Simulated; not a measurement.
Hexagonal WC, treated with PBEsol (PAW).

Numerical settings: plane-wave cutoff 520 eV, 24×24×22 k mesh (along the axes of the cell as run), Fermi–Dirac smearing of width 0.055 eV, no spin polarisation, scalar-relativistic PAW data made under PBE.

Computed at the level's own relaxed cell.

Hill averages of the elastic tensor: K = 408.2 GPa, G = 297.8 GPa. Volume 10.287 Å³/atom, mean atomic mass 97.925 u.

Q: Work out the density, the sound velocities of a polycrystal and the elastic Debye temperature, and Pugh's ratio at this level.

A: ρ = 1.66054 × 97.925/10.287 = 15.807 g/cm³. v_l = √[(K + 4G/3)/ρ] = 7.137 km/s and v_t = √(G/ρ) = 4.340 km/s. The mean follows from 3/v_m³ = 1/v_l³ + 2/v_t³: v_m = 4.795 km/s. Θ_D = (ħ/k_B) v_m (6π²/V)^(1/3) = 76.38 K Å s/km × 4.795 × 1.7922 Å⁻¹ = 656 K, counting all atoms of the cell. K/G = 1.37, to be set beside Pugh's rough bound of 1.75 between brittle and ductile metals.

The program is an electronic-structure code.
